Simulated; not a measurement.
## Element substitutions in MoSe2

Start from MoSe$_{2}$ in the 2H-MoS2 type structure (space group P6_3/mmc, No. 194; layered, stacked along the Cartesian z axis).

MoSe2 is taken in the hexagonal space group P6₃/mmc (No. 194), Pearson symbol hP6. Cell: a = b = 3.228 Å, c = 12.347 Å, α = β = 90.00°, γ = 120.00°. Mo on 2c is coordinated by 6 Se at 2.503 Å (trigonal prismatic). Se on 4f is coordinated by 3 Mo at 2.503 Å (trigonal pyramidal). (Neighbours: up to the widest gap in distance over summed covalent radii, below 1.35, at either atom; cation-cation and far metal-metal contacts left out.)

Each row replaces one element on all its sites; cell and atoms are relaxed.

All numbers come from PBEsol-D3(BJ) (PAW; 420 eV plane waves; spin-orbit coupling left out).

### Question
Only one of these keeps a band gap. Which?
A) Se → S
B) Mo → B
C) Se → Ge

### Answer
A, Se → S. Computed: Mo → B: zero; Se → Ge: zero; Se → S: 0.52 eV

Whether these cells are dynamically stable was not tested. As relaxed here, BSe2 and MoGe2 are hypothetical phases, not in the database extracts checked. All final runs are without spin polarisation. MoGe2 has a high density of states at the Fermi level and may be magnetic at this level.
